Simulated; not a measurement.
**Alloy series in Cu**

Start from Cu in the fcc (Cu type) structure (space group Fm-3m, No. 225; a = 3.577 Å).

The other end (x = 1) is Au in the fcc (Cu type) structure (space group Fm-3m, No. 225): 17.54 Å³/atom, gap zero.

Au replaces a fraction x of Cu; each row is one arrangement (x, atoms in the cell, starting space group or random), fully relaxed.

All numbers come from r2SCAN, spin-orbit coupling left out.

Candidates:
(a) x(Au) = 0.25, 4 atoms, Cmmm
(b) x(Au) = 0.25, 4 atoms, Pm-3m
(c) x(Au) = 0.333, 3 atoms, Immm

Before the change:

```
Property                         Value
-----------------------------  -------
Shortest interatomic distance  2.529 Å
```

Order them by shortest interatomic distance, lowest first.

(c) x(Au) = 0.333, 3 atoms, Immm (2.569 Å), (a) x(Au) = 0.25, 4 atoms, Cmmm (2.629 Å), (b) x(Au) = 0.25, 4 atoms, Pm-3m (2.641 Å)

These are small ordered cells, not random alloys; other orderings at the same x differ. Stability against distortions was not tested. All final runs are without spin polarisation.
